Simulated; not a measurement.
Input:

```xyz
8
Lattice="4.1908 0.0000 0.0000 0.0000 5.9266 0.0000 0.0000 0.0000 21.2861" Properties=species:S:1:pos:R:3 pbc="T T T"
S      3.1431     2.9148     7.3373
Cd     1.0477     1.7467     7.9891
S      5.2384     5.8146     9.6764
Cd     3.1431     4.3405     9.4275
S      7.3338     8.7779    11.6097
Cd     5.2384     7.3038    11.8586
S      9.4292    11.8047    13.9488
Cd     7.3338    10.6367    13.2970
```

No spin polarisation.

Computed with PBE (PAW; 420 eV plane waves; scalar-relativistic without spin-orbit coupling). k-mesh 8×6×1 (Γ-centred); smearing 0.05 eV (Fermi–Dirac). The cell is a slab with vacuum along z.

### Question
Predict the valence-band top at Γ, band gap, gap character and layer's space group.

### Answer
The valence-band top at Γ (three highest levels, from the VBM) is 0.00, -0.22, -0.28 eV. The band gap is 1.67 eV. The gap character is direct at Γ and the layer's space group (with vacuum) is Pmn2_1 (No. 31).

Stability against distortions was not tested. The cell was made from CdS in the zinc blende structure (space group F-43m, No. 216) by this change: a free-standing slab of 4 layers (8 atoms, 2 a layer) is cut normal to [110], with 15 Å of vacuum and the in-plane cell held at bulk.
